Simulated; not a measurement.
# What Bi → Sb does to Bi2Te3

The parent structure is Bi₂Te₃ in the Bi2Te3 type structure (space group R-3m, No. 166; a = 4.3945 Å, c = 31.3843 Å (hexagonal axes)).

The change: every Bi is replaced by Sb, then cell and atoms are relaxed.

The values are results of plane-wave PAW DFT at the r2SCAN+rVV10 level (unnamed code 500 eV), scalar-relativistic without spin-orbit coupling, not measurements. Settings: 9×9×9 k-points, 0.05 eV Fermi–Dirac smearing.

```json
[
 {"quantity": "volume per atom", "base": "34.99 Å³", "changed": "32.80 Å³", "shift": "-2.19 Å³"},
 {"quantity": "density", "base": "7.60 g/cm³", "changed": "6.34 g/cm³", "shift": "-1.26 g/cm³"},
 {"quantity": "lattice parameter a", "base": "4.395 Å", "changed": "4.286 Å", "shift": "-0.109 Å"},
 {"quantity": "c/a ratio", "base": "7.142", "changed": "7.216", "shift": "+0.0745"},
 {"quantity": "space group", "base": "R-3m (No. 166)", "changed": "R-3m (No. 166)", "shift": "–"},
 {"quantity": "shortest interatomic distance", "base": "3.061 Å", "changed": "3.001 Å", "shift": "-0.060 Å"},
 {"quantity": "band gap", "base": "0.68 eV", "changed": "0.27 eV", "shift": "-0.401 eV"},
 {"quantity": "gap character", "base": "direct at Γ", "changed": "direct at Γ", "shift": "–"},
 {"quantity": "electron mass", "base": "0.43 mₑ along c, 0.090 mₑ across (at Γ)", "changed": "0.16 mₑ along c, 0.091 mₑ across (at Γ)", "shift": "–"},
 {"quantity": "hole mass", "base": "0.43 mₑ along c, 0.12 mₑ across (at Γ)", "changed": "0.14 mₑ along c, 0.056 mₑ across (at Γ)", "shift": "–"},
 {"quantity": "valence-band top at Γ (three highest levels, from the VBM)", "base": "0.00, -0.85, -0.85 eV", "changed": "0.00, -1.36, -1.36 eV", "shift": "–"}
]
```

Spin-orbit coupling, missing from the scalar runs, can matter with Bi, Sb and Te. Masses are band curvatures over ±0.01 Å⁻¹ around the edge. No phonon test of stability was made. The zero or small gap of Sb2Te3 can change with the level of theory.
